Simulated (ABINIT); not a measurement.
ABINIT run on KF (Fm-3m, 2 atoms in the cell): self-consistent single point.

Computed with PBEsol, norm-conserving pseudopotentials (PseudoDojo nc-sr-04 PBEsol standard) (plane waves; ABINIT 10.0.3).

```xyz
2
Lattice="0.0000 2.6563 2.6563 2.6563 0.0000 2.6563 2.6563 2.6563 0.0000" Properties=species:S:1:pos:R:3 pbc="T T T"
K      0.0000     0.0000     0.0000
F      2.6563     2.6563     2.6563
```

Reference input (self-consistent single point, DFT, PBE, plane waves, norm-conserving pseudopotentials (PseudoDojo nc-sr-05 PBE standard)): pseudos = [K.upf, F.upf]; ecut = 42 Ha; occopt = 1; ngkpt = 6 6 6; nshiftk = 1; shiftk = 0 0 0; potentials = PseudoDojo nc-sr-05 PBE standard; nband = 10; kptopt = 1; nstep = 60; tolvrs = 1e-11. This run's input differs from it in these lines:

```diff
@@ -1,2 +1,2 @@
-# KF, PseudoDojo nc-sr-05 PBE standard
+# KF, PseudoDojo nc-sr-04 PBEsol standard
 pp_dirpath "./"
```

Its files differ too (potentials: PseudoDojo nc-sr-05 PBE standard → PseudoDojo nc-sr-04 PBEsol standard).

The program printed (abridged):

```
--- !BeginCycle
solver: {iscf: 7, nstep: 60, nline: 4, wfoptalg: 0, }
tolerances: {tolvrs: 1.00E-11, }
...

     iter   Etot(hartree)      deltaE(h)  residm     vres2
 ETOT  1  -54.556424686323    -5.456E+01 2.053E-01 6.070E+02
 ETOT  2  -54.548504845924     7.920E-03 1.707E-03 5.913E+02
 ETOT  3  -54.665475684221    -1.170E-01 3.729E-03 3.443E+01
 ETOT  4  -54.670136066884    -4.660E-03 4.127E-04 1.068E-01
 ETOT  5  -54.670149951195    -1.388E-05 9.041E-05 1.898E-02
   [... 3 lines left out ...]
 ETOT  9  -54.670152836513    -7.759E-10 3.364E-06 2.225E-08
 ETOT 10  -54.670152836512     5.826E-13 4.177E-07 6.591E-10
 ETOT 11  -54.670152836514    -1.542E-12 7.691E-07 1.705E-10
 ETOT 12  -54.670152836512     1.840E-12 1.077E-07 2.941E-13
 At SCF step   12       vres2   =  2.94E-13 < tolvrs=  1.00E-11 =>converged.

 Cartesian components of stress tensor (hartree/bohr^3)
  sigma(1 1)=  6.78951262E-06  sigma(3 2)=  0.00000000E+00
  sigma(2 2)=  6.78951262E-06  sigma(3 1)=  0.00000000E+00
  sigma(3 3)=  6.78951262E-06  sigma(2 1)=  0.00000000E+00

 ----iterations are completed or convergence reached----

 reduced coordinates (array xred) for    2 atoms
       0.000000000000      0.000000000000      0.000000000000
       0.500000000000      0.500000000000      0.500000000000
 cartesian forces (eV/Angstrom) at end:
    1     -0.00000000000000    -0.00000000000000    -0.00000000000000
    2     -0.00000000000000    -0.00000000000000    -0.00000000000000
 frms,max,avg= 0.0000000E+00 0.0000000E+00   0.000E+00  0.000E+00  0.000E+00 e/A
   [... lines left out ...]
 Fermi (or HOMO) energy (eV) =   0.13506   Average Vxc (eV)=  -8.79086
   [... lines left out ...]
total_energy        : -5.46701528365121E+01
total_energy_eV     : -1.48765051451920E+03
band_energy         : -5.31663065947266E+00
...

-Cartesian components of stress tensor (GPa)         [Pressure= -1.9975E-01 GPa]
- sigma(1 1)=  1.99754324E-01  sigma(3 2)=  0.00000000E+00
- sigma(2 2)=  1.99754324E-01  sigma(3 1)=  0.00000000E+00
- sigma(3 3)=  1.99754324E-01  sigma(2 1)=  0.00000000E+00

 Calculation completed.
```

The run converged in 12 iterations. Against the reference run the pressure goes from 1.93 to -0.20 GPa and the gap on the mesh goes from 6.292 to 6.151 eV.

The starting cell comes from a database of computed structures (which also holds hypothetical and non-ambient phases and stackings), without a prior relaxation at this level. Its lattice was rescaled by a random factor within 2.5 % of one.
